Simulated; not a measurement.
**Energy of ZrGe2 (space group No. 140) less that of ZrGe2 (space group No. 63), by level of theory**

The No. 140 cell is hypothetical: it was built as the Al2Cu type, but at every level here its Ge atoms relaxed to almost perfect square nets, so it is no longer a true Al2Cu type and is very close to a structure of higher symmetry. The No. 63 cell is the C49 type. No measured value is used here.

```
level (code)         value (meV/atom)
-------------------  ----------------
PBE                      403
PBEsol                   465
PBE-D3(BJ)               497
```

Each level is taken at its own relaxed cell. The program's density-functional and Hartree–Fock values are scalar-relativistic unless marked +SOC, with PAW data made under PBE.

The program is a first-principles code.
